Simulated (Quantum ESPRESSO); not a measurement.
Input and output of a self-consistent single point for GaSe (P6_3/mmc, 8 atoms in the cell) (Quantum ESPRESSO).

Level of theory: PBE, GBRV 1.5 ultrasoft (PBE) pseudopotentials (plane waves; Quantum ESPRESSO).

The change in words: lattice scaled by 0.98. Reference geometry:
```
GaSe
1.0
    3.79294     0.00000     0.00000
   -1.89647     3.28478     0.00000
    0.00000     0.00000    16.61485
Ga Se
4 4
Cartesian
  0.00000   2.18986   2.92654
  1.89647   1.09493  13.68831
  1.89647   1.09493  11.23396
  0.00000   2.18986   5.38088
  0.00000   2.18986  10.07076
  1.89647   1.09493   6.54409
  1.89647   1.09493   1.76333
  0.00000   2.18986  14.85151
```

Reference input (self-consistent single point, DFT, PBE, plane waves, GBRV 1.5 ultrasoft (PBE) pseudopotentials): ecutwfc = 50 Ry; ecutrho = 250 Ry; occupations = fixed; potentials = {Ga: ga_pbe_v1.4.uspp.F.UPF, Se: se_pbe_v1.uspp.F.UPF}; K_POINTS = automatic 5 5 1 0 0 0; nbnd = 52; conv_thr = 1e-10 Ry; mixing_beta = 0.7. This run's input differs from it in these lines:

```diff
@@ -25,10 +25,10 @@
 ATOMIC_POSITIONS {angstrom}
-Ga    0.0000000000    2.1898560424    2.9265393267
-Ga    1.8964709633    1.0949280212   13.6883086733
-Ga    1.8964709633    1.0949280212   11.2339633267
-Ga    0.0000000000    2.1898560424    5.3808846733
-Se    0.0000000000    2.1898560424   10.0707578182
-Se    1.8964709633    1.0949280212    6.5440901818
-Se    1.8964709633    1.0949280212    1.7633338182
-Se    0.0000000000    2.1898560424   14.8515141818
+Ga    0.0000000000    2.1460587687    2.8680085331
+Ga    1.8585414117    1.0730293843   13.4145424669
+Ga    1.8585414117    1.0730293843   11.0092840331
+Ga    0.0000000000    2.1460587687    5.2732669669
+Se    0.0000000000    2.1460587687    9.8693426376
+Se    1.8585414117    1.0730293843    6.4132083624
+Se    1.8585414117    1.0730293843    1.7280671376
+Se    0.0000000000    2.1460587687   14.5544838624
 K_POINTS {automatic}
@@ -36,5 +36,5 @@
 CELL_PARAMETERS {bohr}
-   7.1676214479     0.0000000000     0.0000000000
-  -3.5838107240     6.2073422586     0.0000000000
-   0.0000000000     0.0000000000    31.3975123223
+   7.0242685187     0.0000000000     0.0000000000
+  -3.5121342593     6.0831949802     0.0000000000
+   0.0000000000     0.0000000000    30.7695620003
```

Log, with long lists cut:

```
     Self-consistent Calculation

     iteration #  1     ecut=    50.00 Ry     beta= 0.70

     total energy              =   -1826.11565786 Ry
     estimated scf accuracy    <      16.88970485 Ry

     iteration #  2     ecut=    50.00 Ry     beta= 0.70

     total energy              =   -1832.40175011 Ry
     estimated scf accuracy    <      19.46492581 Ry

     iteration #  3     ecut=    50.00 Ry     beta= 0.70

     total energy              =   -1835.71232741 Ry
     estimated scf accuracy    <       3.75472352 Ry

   [... 8 blocks of this kind left out ...]

     iteration # 12     ecut=    50.00 Ry     beta= 0.70

     total energy              =   -1836.10602133 Ry
     estimated scf accuracy    <          3.7E-10 Ry

     iteration # 13     ecut=    50.00 Ry     beta= 0.70
     End of self-consistent calculation

     highest occupied, lowest unoccupied level (ev):     6.7244    7.9588

!    total energy              =   -1836.10602133 Ry
     estimated scf accuracy    <          5.6E-11 Ry

     convergence has been achieved in  13 iterations

     Forces acting on atoms (cartesian axes, Ry/au):

     atom    1 type  1   force =     0.00000000    0.00000000    0.00883208
     atom    2 type  1   force =    -0.00000000   -0.00000000   -0.00883208
     atom    3 type  1   force =     0.00000000   -0.00000000    0.00883208
     atom    4 type  1   force =    -0.00000000    0.00000000   -0.00883208
     atom    5 type  2   force =     0.00000000   -0.00000000   -0.02311446
     atom    6 type  2   force =     0.00000000    0.00000000    0.02311446
   [... lines left out ...]

     Total force =     0.049489     Total SCF correction =     0.000054

          total   stress  (Ry/bohr**3)                   (kbar)     P=       51.09
   0.00035813  -0.00000000   0.00000000           52.68       -0.00        0.00
  -0.00000000   0.00035813   0.00000000           -0.00       52.68        0.00
   0.00000000  -0.00000000   0.00032561            0.00       -0.00       47.90

   JOB DONE.
```

The run converged in 13 iterations. Against the reference run the free energy goes up by 30.4 meV/atom, the pressure goes from 1.23 to 5.11 GPa, the largest force goes from 0.104 to 0.594 eV/Å and the gap on the mesh goes from 0.970 to 1.234 eV.

The starting cell comes from a database of computed structures (which also holds hypothetical and non-ambient phases and stackings), without a prior relaxation at this level. Its lattice was rescaled by a random factor within 2.5 % of one. For this run, on top of that: lattice scaled by 0.98. With a pressure of about 5 GPa the cell is away from its equilibrium volume at this level.

Cost on one core of a shared machine: roughly 90 s.
